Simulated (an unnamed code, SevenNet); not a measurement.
For CuRhO₂ (R-3m, No. 166, 4 atoms in the cell; start mp-14116), the machine-learned potential SevenNet-0 (trained on PBE and PBE+U data) gives:

| Quantity | Result |
|---|---|
| equilibrium lattice constant a | 3.141 Å |
| lattice parameter c | 17.134 Å |

**Question.** What does PBEsol (unnamed code, plane waves, PAW) give for the same quantities?

**Answer.** 
- lattice constant a: 3.071 Å (falls by 2.2 %)
- lattice parameter c: 16.915 Å (shrinks by 1.3 %)

Changes are worked out from the printed values.

Unless a cell is named, each level is at its own relaxed cell (SevenNet-0 12.20, PBEsol 11.51 Å³/atom).

The crystal itself was run without spin with PBEsol; a magnetic state was not tried in these runs.

Caveats: the relaxation could not lower the start's symmetry, so the cell can be a saddle point above a distorted one (SevenNet-0, PBEsol). The unnamed code's density-functional and Hartree–Fock values are scalar-relativistic unless marked +SOC, with PAW data made under PBE.

A start named mp-… is a Materials Project structure, which need not be a measured phase.
